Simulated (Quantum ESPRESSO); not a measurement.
**A self-consistent single point of the (110) slab of KHgF3 (cut from a parent of space group no. 65; 10 atoms in the cell) with Quantum ESPRESSO**

Method: LDA (PZ), GBRV 1.5 ultrasoft (LDA) pseudopotentials (plane waves; Quantum ESPRESSO).

Input as run:

```fortran
&control
    calculation = 'scf'
    outdir = './work'
    pseudo_dir = './'
    verbosity = 'high'
    tprnfor = .true.
    tstress = .true.
/
&system
    ibrav = -12
    A = 4.519001000
    B = 4.510817000
    C = 20.778514000
    cosAC = 0.00000000000
    nat = 10
    ntyp = 3
    ecutwfc = 40
    ecutrho = 200
    occupations = 'smearing'
    smearing = 'fermi-dirac'
    degauss = 0.0036749
/
&electrons
    conv_thr = 1e-10
    mixing_beta = 0.4
    mixing_mode = 'local-TF'
/
ATOMIC_SPECIES
F     18.9984  f_lda_v1.4.uspp.F.UPF
Hg   200.5920  hg_lda_v1.uspp.F.UPF
K     39.0983  k_lda_v1.4.uspp.F.UPF
ATOMIC_POSITIONS crystal
F     0.102505000    0.000000000    0.336886000
F     0.603461000    0.000000000    0.445629000
F     0.602505000   -0.500000000    0.336886000
F     0.104418000    0.000000000    0.554371000
F     0.605374000    0.000000000    0.663114000
F     0.604418000   -0.500000000    0.554371000
Hg    0.602505000    0.000000000    0.336886000
Hg    0.604418000    0.000000000    0.554371000
K     0.103461000   -0.500000000    0.445629000
K     0.105374000   -0.500000000    0.663114000
K_POINTS automatic
3 3 1  0 0 0
```

Output (repeated stretches shortened):

```
     G-vector sticks info
     --------------------
     sticks:   dense  smooth     PW     G-vecs:    dense   smooth      PW
     Sum        1153     933    257               136401    97703   14303

     bravais-lattice index     =          -12
     lattice parameter (alat)  =       8.5397  a.u.
     unit-cell volume          =    2858.3061 (a.u.)^3
     number of atoms/cell      =           10
     number of atomic types    =            3
     number of electrons       =        84.00
     number of Kohn-Sham states=           50
     kinetic-energy cutoff     =      40.0000  Ry
     charge density cutoff     =     200.0000  Ry
     scf convergence threshold =      1.0E-10
     mixing beta               =       0.4000
     number of iterations used =            8  local-TF  mixing
     Exchange-correlation=  SLA  PZ   NOGX NOGC
                           (   1   1   0   0   0   0   0)

     crystal axes: (cart. coord. in units of alat)
               a(1) = (   1.000000   0.000000   0.000000 )
               a(2) = (   0.000000   0.998189   0.000000 )
               a(3) = (   0.000000   0.000000   4.598033 )

     reciprocal axes: (cart. coord. in units 2 pi/alat)
               b(1) = (  1.000000  0.000000  0.000000 )
               b(2) = (  0.000000  1.001814  0.000000 )
               b(3) = (  0.000000  0.000000  0.217484 )

     ./f_lda_v1.4.uspp.F.UPF
     Pseudo is Ultrasoft, Zval =  7.0
     Using radial grid of  799 points,  4 beta functions with:
     Q(r) pseudized with  8 coefficients,  rinner =    0.950   0.950   0.950

     ./hg_lda_v1.uspp.F.UPF
     Pseudo is Ultrasoft + core correction, Zval = 12.0
     Using radial grid of  985 points,  6 beta functions with:
     Q(r) pseudized with  8 coefficients,  rinner =    2.000   2.000   2.000
                                                       2.000   2.000

     ./k_lda_v1.4.uspp.F.UPF
     Pseudo is Ultrasoft + core correction, Zval =  9.0
   [... lines left out ...]
         4        F      tau(   4) = (  0.1044180  0.0000000  0.5543710  )
         5        F      tau(   5) = (  0.6053740  0.0000000  0.6631140  )
         6        F      tau(   6) = (  0.6044180 -0.5000000  0.5543710  )
         7        Hg     tau(   7) = (  0.6025050  0.0000000  0.3368860  )
         8        Hg     tau(   8) = (  0.6044180  0.0000000  0.5543710  )
         9        K      tau(   9) = (  0.1034610 -0.5000000  0.4456290  )
        10        K      tau(  10) = (  0.1053740 -0.5000000  0.6631140  )

     number of k points=     4  Fermi-Dirac smearing, width (Ry)=  0.0037
                       cart. coord. in units 2pi/alat
        k(    1) = (   0.0000000   0.0000000   0.0000000), wk =   0.2222222
        k(    2) = (   0.0000000   0.3339381   0.0000000), wk =   0.4444444
        k(    3) = (   0.3333333   0.0000000   0.0000000), wk =   0.4444444
        k(    4) = (   0.3333333   0.3339381   0.0000000), wk =   0.8888889

     Dense  grid:   136401 G-vectors     FFT dimensions: (  40,  40, 180)

     Smooth grid:    97703 G-vectors     FFT dimensions: (  36,  36, 160)

     Initial potential from superposition of free atoms

     starting charge      82.9943, renormalised to      84.0000

     negative rho (up, down):  3.485E-04 0.000E+00
     Self-consistent Calculation

     iteration #  1     ecut=    40.00 Ry     beta= 0.40
     Davidson diagonalization with overlap

---- Real-time Memory Report at c_bands before calling an iterative solver
           476 MiB given to the printing process from OS
           147 MiB allocation reported by mallinfo(arena+hblkhd)
------------------
     ethr =  1.00E-02,  avg # of iterations = 10.0

     negative rho (up, down):  2.626E-03 0.000E+00

     total energy              =    -620.70066137 Ry
     estimated scf accuracy    <       3.42303547 Ry

     iteration #  2     ecut=    40.00 Ry     beta= 0.40
     Davidson diagonalization with overlap

---- Real-time Memory Report at c_bands before calling an iterative solver
           587 MiB given to the printing process from OS
           203 MiB allocation reported by mallinfo(arena+hblkhd)
------------------
     ethr =  4.08E-03,  avg # of iterations =  1.0

     negative rho (up, down):  5.462E-04 0.000E+00

     total energy              =    -620.70577348 Ry
   [... lines left out ...]
     estimated scf accuracy    <       0.37394038 Ry

   [... 21 blocks of this kind left out ...]

     iteration # 25     ecut=    40.00 Ry     beta= 0.40
     Davidson diagonalization with overlap

---- Real-time Memory Report at c_bands before calling an iterative solver
           614 MiB given to the printing process from OS
           229 MiB allocation reported by mallinfo(arena+hblkhd)
------------------
     ethr =  8.31E-13,  avg # of iterations =  4.2

     negative rho (up, down):  3.679E-04 0.000E+00

     total energy              =    -620.63165367 Ry
     estimated scf accuracy    <          2.7E-10 Ry

     iteration # 26     ecut=    40.00 Ry     beta= 0.40
     Davidson diagonalization with overlap

---- Real-time Memory Report at c_bands before calling an iterative solver
           614 MiB given to the printing process from OS
           229 MiB allocation reported by mallinfo(arena+hblkhd)
------------------
     ethr =  3.23E-13,  avg # of iterations =  3.5

     negative rho (up, down):  3.686E-04 0.000E+00
     End of self-consistent calculation

          k = 0.0000 0.0000 0.0000 ( 12207 PWs)   bands (ev):

   -30.4750 -29.6653 -22.8646 -22.7454 -22.6520 -22.5870 -22.5119 -21.7914
   -14.1667 -14.0729 -14.0727 -13.3099 -13.3092 -13.3082  -7.6147  -6.5969
    -6.5946  -6.4614  -6.1409  -6.0177  -6.0158  -5.9434  -5.8080  -5.7934
    -5.7705  -5.6095  -5.5924  -5.2497  -4.9258  -4.6411  -4.1917  -4.1362
    -4.1310  -4.1201  -4.1047  -4.0932  -4.0626  -3.9465  -3.9463  -3.5113
    -3.4146  -3.4135  -1.4078   0.2876   2.2339   3.6173   3.8402   4.5467
     4.9463   5.1870

     occupation numbers
     1.0000   1.0000   1.0000   1.0000   1.0000   1.0000   1.0000   1.0000
     1.0000   1.0000   1.0000   1.0000   1.0000   1.0000   1.0000   1.0000
     1.0000   1.0000   1.0000   1.0000   1.0000   1.0000   1.0000   1.0000
     1.0000   1.0000   1.0000   1.0000   1.0000   1.0000   1.0000   1.0000
     1.0000   1.0000   1.0000   1.0000   1.0000   1.0000   1.0000   1.0000
     1.0000   1.0000   0.0071   0.0000   0.0000   0.0000   0.0000   0.0000
     0.0000   0.0000

          k = 0.0000 0.3339 0.0000 ( 12245 PWs)   bands (ev):

   -30.4730 -29.6627 -22.7880 -22.6802 -22.6595 -22.5760 -22.5228 -21.7945
   -14.1657 -14.0963 -14.0670 -13.3326 -13.3113 -13.3014  -8.0975  -7.6493
    -7.5552  -6.8965  -6.7380  -6.5982  -6.4039  -6.2008  -6.0864  -6.0197
    -5.6787  -5.4647  -5.0657  -4.5239  -4.4628  -4.3930  -4.3210  -4.2431
    -4.0653  -3.9749  -3.9037  -3.8155  -3.7748  -3.7025  -3.5559  -3.5385
    -3.4487  -2.0580   0.3453   1.4370   2.9959   4.3962   4.5146   4.6359
     4.9745   5.5110

     occupation numbers
     1.0000   1.0000   1.0000   1.0000   1.0000   1.0000   1.0000   1.0000
     1.0000   1.0000   1.0000   1.0000   1.0000   1.0000   1.0000   1.0000
     1.0000   1.0000   1.0000   1.0000   1.0000   1.0000   1.0000   1.0000
     1.0000   1.0000   1.0000   1.0000   1.0000   1.0000   1.0000   1.0000
     1.0000   1.0000   1.0000   1.0000   1.0000   1.0000   1.0000   1.0000
     1.0000   0.9997   0.0000   0.0000   0.0000   0.0000   0.0000   0.0000
     0.0000   0.0000

   [... 2 blocks of this kind left out ...]

   [... lines left out ...]
     the Fermi energy is    -1.6548 ev
!    total energy              =    -620.63165367 Ry
   [... lines left out ...]
     ewald contribution        =     953.68423150 Ry

     convergence has been achieved in  26 iterations

     negative rho (up, down):  3.686E-04 0.000E+00

     Forces acting on atoms (cartesian axes, Ry/au):

     atom    1 type  1   force =     0.00008890    0.00000000    0.00660347
     atom    2 type  1   force =    -0.00000592    0.00000000   -0.00075653
     atom    3 type  1   force =    -0.00005956    0.00000000    0.00639089
     atom    4 type  1   force =     0.00001545    0.00000000    0.00066521
     atom    5 type  1   force =    -0.00006640    0.00000000    0.00449062
     atom    6 type  1   force =    -0.00000959    0.00000000    0.00062158
     atom    7 type  2   force =     0.00003602    0.00000000    0.00216060
     atom    8 type  2   force =     0.00002687    0.00000000    0.01132008
     atom    9 type  3   force =    -0.00001141    0.00000000   -0.00097977
     atom   10 type  3   force =    -0.00001437    0.00000000   -0.03051615

     Total force =     0.034220     Total SCF correction =     0.000025

     negative rho (up, down):  3.686E-04 0.000E+00
          total   stress  (Ry/bohr**3)                   (kbar)     P=      -22.51
  -0.00017911   0.00000000  -0.00000030          -26.35        0.00       -0.04
   0.00000000  -0.00017596   0.00000000            0.00      -25.89        0.00
  -0.00000030   0.00000000  -0.00010402           -0.04        0.00      -15.30

   JOB DONE.
```

The run converged in 26 iterations.

The starting cell comes from a database of computed structures (which also holds hypothetical and non-ambient phases and stackings), without a prior relaxation at this level. The slab is cut from that crystal, and its faces are unrelaxed. Its lattice was rescaled by up to half a per cent. Spin polarisation is off, though cut faces can carry moments; a gap of a slab can lie between surface states. The two faces of this cut differ, and no dipole correction was used.

Cost on one core of a shared machine: roughly 2 min.
